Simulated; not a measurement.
BP under load (space group Imm2), HSE06, rigid bands run with an electronic-structure code. Condition of this run: uniaxial stress along [110] of -12 GPa (compression positive) (the target of the relaxation). Band gap 1.49 eV, N_c = 2.40e19 cm⁻³ and N_v = 5.08e18 cm⁻³ at 300 K, conductivity masses along y (a = (0.04, 2.30, 2.24) Å; b = (2.30, 0.04, 2.24) Å; c = (2.34, 2.34, 0.00) Å) of 0.237 mₑ (electrons) and 0.312 mₑ (holes). Take k_BT = 0.02585 eV.

**Question.** What thermal injection velocity √(2k_BT/πm) limits a ballistic channel along the direction named?

**Answer.** 1.11e7 cm/s for electrons and 9.63e6 cm/s for holes, a ratio of √(m_h/m_e) = 1.15, for dilute carriers.

**Question.** A film of it is 8 nm thick, with its normal along the direction named. Estimate the confinement energies in an infinite well.

**Answer.** ħ²π²/(2m t²) = 0.376 eV·nm²/(m/mₑ × t²) gives 24.8 meV for electrons and 18.8 meV for holes, so the gap would widen to about 1.53 eV. Finite barriers and nonparabolic bands lower this, and with several valleys or bands the heaviest mass along the normal sets the lowest level, not this average.

**Question.** Find the intrinsic carrier density and the intrinsic Fermi level.

**Answer.** n_i = √(N_c N_v) exp(−E_g/2k_BT) = 1.10e19 × exp(−28.82) = 3.4e6 cm⁻³. The level lies (k_BT/2) ln(N_v/N_c) = -20 meV from mid-gap (positive towards the conduction band). Each 0.1 eV added to the gap lowers n_i by a factor of 6.9.

Rigid bands with the computed gap; masses take one relaxation time for all states. Spin-orbit coupling is left out; where it splits the top of the valence band, N_v and the p-type Seebeck coefficient come out somewhat high without it. Geometry: cell and atoms relaxed with PBEsol.
